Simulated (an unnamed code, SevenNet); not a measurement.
## CdSiP2 (model structure, started from the chalcopyrite type, I-42d, No. 122, 8 atoms in the cell): bulk modulus B0 by level of theory

No measured value is used here.

```csv
level (code),value (GPa),cell (Å³/atom)
SevenNet-l3i5,71.0,21.71
LDA (unnamed code),___,20.40
PBEsol (unnamed code),82.9,20.91
```

### Question
What belongs in the gaps?

### Answer

- LDA (unnamed code), value (GPa): 88.2

LDA, PBEsol: the bulk modulus is −V dP/dV from two relaxed cells at ±2 % in volume. Each level is taken at its own relaxed cell. The unnamed code's density-functional and Hartree–Fock values are scalar-relativistic unless marked +SOC, with PAW data made under PBE.

Machine-learned potentials (SevenNet-l3i5) are trained on DFT data: a solid inside that data is no test of them.

A model structure was made by putting elements into a prototype or built by hand; it is no filed structure, need not be a known phase, and can be a saddle point held by its symmetry.
